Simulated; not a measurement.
ZnSe under a change: Se → Te

Take ZnSe in the zinc blende structure (space group F-43m, No. 216; a = 5.733 Å) as the base.

Modification: every Se is replaced by Te, then cell and atoms are relaxed.

All numbers come from Kohn–Sham DFT with the PBE functional, run with PAW and 420 eV plane waves, no spin-orbit coupling. Settings: 9×9×9 k-points, 0.05 eV Fermi–Dirac smearing, for the changed cell.

```json
[
 {"quantity": "volume per atom", "base": "23.55 Å³", "changed": "29.50 Å³", "shift": "+5.945 Å³"},
 {"quantity": "density", "base": "5.09 g/cm³", "changed": "5.43 g/cm³", "shift": "+0.34 g/cm³"},
 {"quantity": "space group", "base": "F-43m (No. 216)", "changed": "F-43m (No. 216)", "shift": "–"},
 {"quantity": "band gap", "base": "1.15 eV", "changed": "1.07 eV", "shift": "-0.08 eV"},
 {"quantity": "gap character", "base": "direct at Γ", "changed": "direct at Γ", "shift": "–"},
 {"quantity": "width of the top valence band", "base": "2.50 eV", "changed": "2.43 eV", "shift": "-0.078 eV"},
 {"quantity": "electron mass", "base": "0.090 mₑ (at Γ)", "changed": "0.077 mₑ (at Γ)", "shift": "–"},
 {"quantity": "hole mass (degenerate bands, along [100])", "base": "0.094, 0.63, 0.63 mₑ (at Γ)", "changed": "0.078, 0.48, 0.48 mₑ (at Γ)", "shift": "–"}
]
```

Final structure:

```
ZnTe
1.0
    0.00000     3.08981     3.08981
    3.08981     0.00000     3.08981
    3.08981     3.08981     0.00000
Te Zn
1 1
Direct
  0.75000   0.75000   0.75000
  0.00000   0.00000   0.00000
```

Cost of the whole job for the changed cell (relaxation, final SCF and bands): around 60 core-seconds (rough).

With Te present, leaving out spin-orbit coupling can change the band edges. Masses are band curvatures over ±0.01 Å⁻¹ around the edge. Stability against distortions was not tested.
